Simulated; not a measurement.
## Thickness series in BP

The reference is BP in the zinc blende structure (space group F-43m, No. 216; a = 4.5366 Å). Axes: x, y, z lie along the cube axes.

Free-standing slabs (2 atom(s) a layer) normal to [110] with 15 Å of vacuum; in-plane cell held at bulk, atoms relaxed.

Calculations: r2SCAN (plane waves to 500 eV, PAW, no SOC).

### Question
Only one of these has no band gap. Which?
(A) 5 layers
(B) 1 layer
(C) 4 layers

### Answer
B, 1 layer. Computed: 4 layers: 0.87 eV; 5 layers: 0.78 eV; 1 layer: zero

Whether these cells are dynamically stable was not tested. All final runs are without spin polarisation. The single layer consists of separate flat zigzag B–P chains, in which each atom has only two neighbours. Its zero gap can change with the level of theory; bulk BP has a gap.

The program is a code for electronic structure.
